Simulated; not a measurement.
## Ta₂N (P-31m, No. 162; structure not from a measured cell): properties by level of theory

```json
[
 {"level (code)": "LDA", "lattice constant a (Å)": "5.229", "c axis length (Å)": "4.884"},
 {"level (code)": "PBE", "lattice constant a (Å)": "5.314", "c axis length (Å)": "4.956"},
 {"level (code)": "PBE-D3(BJ)", "lattice constant a (Å)": "5.273", "c axis length (Å)": "4.921"},
 {"level (code)": "r²SCAN", "lattice constant a (Å)": "5.291", "c axis length (Å)": "4.931"},
 {"level (code)": "r²SCAN-D4", "lattice constant a (Å)": "5.284", "c axis length (Å)": "4.924"}
]
```

Caveats: the relaxation could not lower the start's symmetry, so the cell can be a saddle point above a distorted one (LDA, PBE, PBE-D3(BJ), r²SCAN, r²SCAN-D4). The program's density-functional and Hartree–Fock values are scalar-relativistic unless marked +SOC, with PAW data made under PBE.

Computed values are for the static lattice.

The program is a first-principles code.
